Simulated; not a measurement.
The parent structure is Mg₂Sn in a hypothetical cubic Laves (MgCu2 type) structure (space group Fd-3m, No. 227; a = 8.2382 Å); real Mg₂Sn has the antifluorite structure.

Computed with PBEsol, PAW, 420 eV (spin-orbit coupling left out).

One change was made to it. Results:

```tsv
quantity	base	after
density	3.98 g/cm³	4.23 g/cm³
shortest interatomic distance	2.913 Å	2.852 Å
```

Q: What was done to the base?
(A) pressure −2 GPa
(B) pressure 0.7 GPa
(C) pressure 3 GPa
(D) pressure 1.5 GPa

A: C, pressure 3 GPa. For comparison, the density in the other runs: pressure −2 GPa gives 3.77 g/cm³; pressure 1.5 GPa gives 4.11 g/cm³; pressure 0.7 GPa gives 4.04 g/cm³.

Load acts through the strain it causes; cell and atoms are relaxed under it. Stability against distortions was not tested.
